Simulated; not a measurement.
Mg2Ge, response to strain

Base system: Mg2Ge in the anti-fluorite structure (space group Fm-3m, No. 225; a = 6.364 Å). Axes: x, y, z lie along the cube axes.

Strains are applied to the cell and any free atomic positions relax; under biaxial strain the out-of-plane vector relaxes too.

Computed with plane-wave PAW DFT at the PBEsol level (unnamed code 420 eV), no SOC.

Notes on the quantities. energy relative to the base: free energy F; pressure: mean of the normal stresses, compression positive.

```tsv
change	energy relative to the base	pressure	volume per atom	band gap
base	0 meV/atom	0.0 GPa	21.48 Å³	0.08 eV
biaxial strain −3.00 %, plane normal [001], relaxed out of plane	+16 meV/atom	2.8 GPa	20.47 Å³	zero
biaxial strain −2.50 %, plane normal [001], relaxed out of plane	+11 meV/atom	2.3 GPa	20.64 Å³	zero
biaxial strain −1.50 %, plane normal [001], relaxed out of plane	+3.9 meV/atom	1.3 GPa	20.97 Å³	zero
biaxial strain −0.50 %, plane normal [001], relaxed out of plane	+0.4 meV/atom	0.43 GPa	21.31 Å³	0.06 eV
biaxial strain +0.50 %, plane normal [001], relaxed out of plane	+0.4 meV/atom	-0.41 GPa	21.66 Å³	0.05 eV
biaxial strain +1.00 %, plane normal [001], relaxed out of plane	+1.7 meV/atom	-0.8 GPa	21.83 Å³	zero
biaxial strain +1.50 %, plane normal [001], relaxed out of plane	+3.7 meV/atom	-1.2 GPa	22.00 Å³	zero
biaxial strain +2.00 %, plane normal [001], relaxed out of plane	+6.5 meV/atom	-1.6 GPa	22.18 Å³	zero
biaxial strain +2.50 %, plane normal [001], relaxed out of plane	+10 meV/atom	-1.9 GPa	22.35 Å³	zero
```

Stability against distortions was not tested. The final runs are not spin-polarised. Gaps under 0.05 eV, about the width of the smearing, are given as zero. A zero or small gap of Mg2Ge can be the functional's error rather than a property of the material.
